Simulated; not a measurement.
A junction of CdS and CdSe (zinc blende or diamond type) with the (001) plane, the lattice of CdSe, an extra in-plane strain of -3 %, plain interfaces has a valence offset of +0.43 eV and a conduction offset of -0.16 eV (CdSe less CdS; cell of 6/6 layers).

Plane-wave PAW runs of the program at 420 eV without spin–orbit coupling: superlattices relaxed at PBE give the line-up of the potential, and HSE06 the edges of the strained bulks, on coarser meshes and at the points of PBE's edges. Conduction edges are the lowest valleys, and lattices are PBE's, which mostly lie over measured ones. Materials are held in the type named, stable or not, and perovskites are cubic and untilted by symmetry.

The pair is picked from cases where an offset moves by 0.05 eV or more; larger jumps than 0.2 eV per 1 % of strain, or 0.6 eV, are left out as doubtful line-ups.

How do they change on going to an extra in-plane strain of 0 %, all else kept?

The valence offset moves by -0.20 eV to +0.23 eV, and the conduction offset stays within 0.05 eV, at -0.16 eV.
